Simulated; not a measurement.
**RuSi (Pm-3m, No. 221, 2 atoms in the cell; start mp-381; a measured phase of this formula has another space group)**

Calculation: r²SCAN+rVV10 (PAW).

Run with plane-wave cutoff 560 eV, 18×18×18 k mesh, Fermi–Dirac smearing 0.05 eV, no spin polarisation, scalar-relativistic PAW data made under PBE.

Cell (relaxed at this level):

Space group Pm-3m (No. 221); a = 2.9095 Å, b = 2.9095 Å, c = 2.9095 Å, α = 90.00°, β = 90.00°, γ = 90.00°

| atom | site | symmetry | x | y | z |
|---|---|---|---|---|---|
| Si | 1b | m-3m | 0.5000 | 0.5000 | 0.5000 |
| Ru | 1a | m-3m | 0.0000 | 0.0000 | 0.0000 |

- band gap: zero (no gap)

Note: the relaxation could not lower the start's symmetry, so the cell can be a saddle point above a distorted one.

Spin–orbit coupling is not included.

The computed numbers hold no vibrational or temperature effects.

Computing time: around 50 core-seconds (rough).

A start named mp-… is a Materials Project structure, which need not be a measured phase.
